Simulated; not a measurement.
Response to strain in SiO2

The reference is SiO2 in the rutile structure (space group P4_2/mnm, No. 136; a = 4.1852 Å, c = 2.6688 Å). Axes: x, y, z lie along a, b, c of the conventional cell.

Strains are applied to the cell and any free atomic positions relax; under biaxial strain the out-of-plane vector relaxes too; under stress the whole cell relaxes.

Level of theory: r2SCAN/PAW, no spin-orbit coupling.

Notes on the quantities. energy relative to the base: free energy F.

```tsv
case	band gap	energy relative to the base	width of the top valence band
base	6.51 eV	0 meV/atom	2.71 eV
biaxial strain −1.25 %, plane normal [001], relaxed out of plane	6.74 eV	–	2.75 eV
biaxial strain +1.56 %, plane normal [001], relaxed out of plane	6.26 eV	–	2.63 eV
isotropic strain −5.64 %	8.32 eV	+0.268 eV/atom	3.36 eV
isotropic strain −4.07 %	8.18 eV	+132 meV/atom	3.16 eV
isotropic strain +0.94 %	6.04 eV	+6.0 meV/atom	2.61 eV
uniaxial strain ε_zz = −2.02 %	6.97 eV	+8.0 meV/atom	2.78 eV
uniaxial stress, 5 GPa compression along x	6.60 eV	+1.7 meV/atom	–
uniaxial stress, 5 GPa tension along x	6.44 eV	+1.8 meV/atom	–
```

Beyond what the load breaks, stability against distortions was not tested.
